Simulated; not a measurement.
**SrCl2: response to strain**

Base system: SrCl$_{2}$ in the fluorite structure (space group Fm-3m, No. 225).

```xyz
3
Lattice="0.0000 3.4539 3.4539 3.4539 0.0000 3.4539 3.4539 3.4539 0.0000" Properties=species:S:1:pos:R:3 pbc="T T T"
Sr     0.0000     0.0000     0.0000
Cl     1.7270     1.7270     1.7270
Cl     5.1809     5.1809     5.1809
```

Strains are applied to the cell and any free atomic positions relax.

Calculations: Kohn–Sham DFT with the PBEsol functional, run with PAW and 420 eV plane waves, spin-orbit coupling left out.

Notes on the quantities. energy relative to the base: free energy F.

```tsv
variant	energy relative to the base	electron mass	volume per atom	width of the top valence band	gap character
base	0 meV/atom	0.37 mₑ (at Γ)	27.47 Å³	1.10 eV	indirect, X → Γ
isotropic strain −3.00 %	+30 meV/atom	0.91 mₑ along k, 0.59 mₑ across (at X)	25.07 Å³	1.23 eV	direct at X
isotropic strain −2.50 %	___	0.92 mₑ along k, 0.59 mₑ across (at X)	25.46 Å³	1.21 eV	direct at X
isotropic strain −2.00 %	+13 meV/atom	0.93 mₑ along k, 0.60 mₑ across (at X)	25.85 Å³	1.19 eV	direct at X
isotropic strain +0.50 %	+0.7 meV/atom	0.37 mₑ (at Γ)	27.88 Å³	1.08 eV	indirect, X → Γ
isotropic strain +1.00 %	+2.8 meV/atom	0.38 mₑ (at Γ)	28.30 Å³	1.06 eV	indirect, X → Γ
isotropic strain +1.50 %	+6.3 meV/atom	0.38 mₑ (at Γ)	28.72 Å³	___	indirect, X → Γ
isotropic strain +2.00 %	+11 meV/atom	0.38 mₑ (at Γ)	29.15 Å³	1.03 eV	indirect, X → Γ
isotropic strain +2.50 %	___	0.38 mₑ (at Γ)	29.58 Å³	1.01 eV	indirect, X → Γ
isotropic strain +3.00 %	+24 meV/atom	0.38 mₑ (at Γ)	30.02 Å³	0.99 eV	indirect, X → Γ
```

**Question.** Some entries are withheld; estimate them.

**Answer.** 
- isotropic strain −2.50 %, energy relative to the base: +20 meV/atom
- isotropic strain +1.50 %, width of the top valence band: 1.04 eV
- isotropic strain +2.50 %, energy relative to the base: +17 meV/atom

Masses are band curvatures over ±0.01 Å⁻¹ around the edge. Along k means along the line from Γ to the band edge. Stability against distortions was not tested.
